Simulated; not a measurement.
End structure of CO2 on monolayer 1H MoS2, one in a 3x3 cell, started at the site 'top S':

Host crystal: monolayer 1H MoS2, with a band gap (PBE, scalar-relativistic without spin-orbit coupling).

```
CELL_PARAMETERS angstrom
      9.55396     0.00000     0.00000
     -4.77698     8.27397     0.00000
      0.00000     0.00000    22.50000
ATOMIC_POSITIONS crystal
  Mo 0.11092 0.22235 0.49983
  Mo 0.11116 0.55562 0.50001
  Mo 0.11101 0.88868 0.49984
  Mo 0.44476 0.22235 0.49983
  Mo 0.44444 0.55556 0.50000
  Mo 0.44448 0.88901 0.49998
  Mo 0.77776 0.22219 0.49994
  Mo 0.77779 0.55562 0.50001
  Mo 0.77786 0.88901 0.49998
  S  0.22229 0.11124 0.56861
  S  0.22214 0.44429 0.56921
  S  0.22222 0.77792 0.56920
  S  0.55561 0.11124 0.56919
  S  0.55548 0.44429 0.56921
  S  0.55561 0.77788 0.56921
  S  0.88896 0.11124 0.56919
  S  0.88887 0.44440 0.56922
  S  0.88903 0.77792 0.56920
  S  0.22224 0.11114 0.43063
  S  0.22231 0.44469 0.43072
  S  0.22230 0.77769 0.43072
  S  0.55568 0.11106 0.43066
  S  0.55572 0.44469 0.43072
  S  0.55557 0.77781 0.43079
  S  0.88872 0.11106 0.43066
  S  0.88894 0.44455 0.43078
  S  0.88873 0.77769 0.43072
  C  0.22316 0.11299 0.71293
  O  0.34569 0.11297 0.71311
  O  0.10061 0.11297 0.71311
```

Set-up: 30 atoms; mesh 2x2x1; 0.01 eV smearing; dipole correction on; 1 atoms held, the rest relaxed; start symmetry kept, larger cells not searched; no spin, no spin-orbit, no U. At the end no host atom lies within bonding distance. In D3-corrected PBE it is, or lies within 0.03 eV of, the lowest of the starts that converged.

A negative adsorption energy means that the adsorbate is more stable on the surface than in its reference.

Task: Estimate the change of the step from the bottom to the top vacuum level, against the clean slab that PBE with D3(BJ) dispersion returns for this input.

Result: 0.007 eV

Task: Predict the adsorption energy against CO2(g) from PBE with D3(BJ) dispersion.

Result: -17 kJ/mol
